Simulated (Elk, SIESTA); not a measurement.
An Elk input for a self-consistent single point of WSi2 (P1, 3 atoms in the cell) (DFT, PBE, all-electron FP-LAPW, Elk's shipped species files, LAPW+lo basis):

```
tasks
  0

xctype
  20

rgkmax
  7.5

gmaxvr
  14.0

nxoapwlo
  1

stype
  0

swidth
  0.00499791

maxscl
  100

avec
   -3.0330104300    3.0330104300    7.3982777779
    3.0330104300   -3.0330104300    7.3982777779
    3.0330104300    3.0330104300   -7.3982777779

sppath
  'species/'

atoms
  2
  'Si.in'
  2
  0.6647400000  0.6607680000  -0.0004260000    0.0 0.0 0.0
  0.3243440000  0.3352390000  -0.0275600000    0.0 0.0 0.0
  'W.in'
  1
  0.0109160000  0.0039940000  0.0279860000    0.0 0.0 0.0

ngridk
  7 7 9
```

### Question
Give the SIESTA input for the same structure, mesh, smearing and functional.

### Answer
This is the input that was run; spellings and numerical settings could be chosen otherwise.

```
# files in the folder: Si.psml W.psml (PseudoDojo PBE standard)
SystemName  WSi2
SystemLabel WSi2

NumberOfAtoms                3
NumberOfSpecies              2
%block ChemicalSpeciesLabel
  1 14 Si
  2 74 W
%endblock ChemicalSpeciesLabel
LatticeConstant              1.0 Ang
%block LatticeVectors
    -1.605000000    1.605000000    3.915000000
     1.605000000   -1.605000000    3.915000000
     1.605000000    1.605000000   -3.915000000
%endblock LatticeVectors
AtomicCoordinatesFormat      Ang
%block AtomicCoordinatesAndAtomicSpecies
    -0.007058790    0.005691330    5.191031610  1
    -0.026747325   -0.061720275    2.690164845  1
     0.033807720    0.056027340   -0.051192540  2
%endblock AtomicCoordinatesAndAtomicSpecies

XC.functional                GGA
XC.authors                   PBE
PAO.BasisSize                TZP
PAO.EnergyShift              0.01 Ry
MeshCutoff                   350 Ry
%block kgrid.MonkhorstPack
    7   0   0  0.0
    0   7   0  0.0
    0   0   9  0.0
%endblock kgrid.MonkhorstPack
OccupationFunction           MP
OccupationMPOrder            0
ElectronicTemperature        0.136 eV

MaxSCFIterations             150
SCF.Mixer.Method             Pulay
SCF.Mixer.Weight             0.25
SCF.Mixer.History            8
SCF.DM.Tolerance             1.0E-04
Diag.ParallelOverK           true
WriteForces                  true
Charge.Mulliken              end
```

Basis, cutoffs, solver keys and any potentials are the target program's own. This input uses DFT, GGA PBE, numerical atomic orbitals TZP, PseudoDojo PBE standard norm-conserving potentials (rewritten from UPF to PSML).

The starting cell has typed, rounded lattice constants, without a prior relaxation at this level. Its atoms were displaced at random from the sites of space group no. 139.
